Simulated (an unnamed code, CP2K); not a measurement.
A CP2K input for a self-consistent single point of Ga2Pt (P1, 3 atoms in the cell) (DFT LDA (Pade form), GPW, TZVP-MOLOPT-SR-GTH basis, GTH-PADE potentials (GTH_POTENTIALS)):

```
&GLOBAL
  PROJECT calc
  RUN_TYPE ENERGY_FORCE
  PRINT_LEVEL LOW
&END GLOBAL
&FORCE_EVAL
  METHOD Quickstep
  STRESS_TENSOR ANALYTICAL
  &DFT
    BASIS_SET_FILE_NAME BASIS_MOLOPT_UCL
    POTENTIAL_FILE_NAME GTH_POTENTIALS
    &QS
      METHOD GPW
      EPS_DEFAULT 1E-10
    &END QS
    &MGRID
      CUTOFF 600
      REL_CUTOFF 50
      NGRIDS 5
    &END MGRID
    &SCF
      SCF_GUESS ATOMIC
      EPS_SCF 1E-7
      MAX_SCF 100
      ADDED_MOS 8
      &DIAGONALIZATION
        ALGORITHM STANDARD
      &END DIAGONALIZATION
      &MIXING
        METHOD BROYDEN_MIXING
        ALPHA 0.2
        NBUFFER 12
        BETA 1
      &END MIXING
      &SMEAR ON
        METHOD FERMI_DIRAC
        ELECTRONIC_TEMPERATURE [K] 1160.45
      &END SMEAR
    &END SCF
    &KPOINTS
      SCHEME MONKHORST-PACK 6 6 6
      GAMMA_CENTERED T
    &END KPOINTS
    &XC
      &XC_FUNCTIONAL PADE
      &END XC_FUNCTIONAL
    &END XC
    &PRINT
      &MO
        EIGENVALUES T
        OCCUPATION_NUMBERS T
        NDIGITS 8
        FILENAME mo
        &EACH
          QS_SCF 0
        &END EACH
        ADD_LAST NUMERIC
      &END MO
      &MULLIKEN OFF
      &END MULLIKEN
    &END PRINT
  &END DFT
  &SUBSYS
    &CELL
      ABC 4.19727300 4.19727271 4.19727261
      ALPHA_BETA_GAMMA 60.00000745 60.00000477 60.00000561
      PERIODIC XYZ
    &END CELL
    &COORD
      Ga       6.28103781     3.63063613     2.54573937
      Ga       2.03154283     1.28069282     0.87144284
      Pt       0.08196226    -0.06473958     0.00987678
    &END COORD
    &KIND Ga
      BASIS_SET TZVP-MOLOPT-SR-GTH-q13
      POTENTIAL GTH-PADE-q13
    &END KIND
    &KIND Pt
      BASIS_SET TZVP-MOLOPT-SR-GTH-q18
      POTENTIAL GTH-PADE-q18
    &END KIND
  &END SUBSYS
  &PRINT
    &FORCES ON
    &END FORCES
    &STRESS_TENSOR ON
    &END STRESS_TENSOR
  &END PRINT
&END FORCE_EVAL
```

**Question.** Give the unnamed-code input for the same structure, mesh, smearing and functional.

**Answer.** One input that does it (others would too):

Unnamed-code input:
```yaml
crystal:
  lattice:
    - [0.00000000, 2.96792000, 2.96792000]
    - [2.96792000, 0.00000000, 2.96792000]
    - [2.96792000, 2.96792000, 0.00000000]
  atoms:
    - { symbol: Ga, position_ang: [4.43418526, 4.42894688, 4.45378244] }
    - { symbol: Ga, position_ang: [1.54880905, 1.41680487, 1.45623072] }
    - { symbol: Pt, position_ang: [-0.04715728, 0.09008824, 0.02582387] }
kpoints:
  mp_grid:
    grid: [6, 6, 6]
hamiltonian:
  xc: lda
  pseudopotentials:
    paw: { folder: ./paw }
    kind: paw
scf:
  occupations:
    method: fermi_dirac
    width: 0.1
output:
  forces: true
  eigenvalues: true
  stress: true
```

Basis settings and potentials, where a program has them, do not carry over. This input uses DFT, LDA (PW92), plane waves, PAW files made with PBE. LDA parametrisations can differ slightly between programs.

The starting cell comes from a database of computed structures (which also holds hypothetical and non-ambient phases and stackings), without a prior relaxation at this level. Its atoms were displaced at random from the sites of space group no. 225.
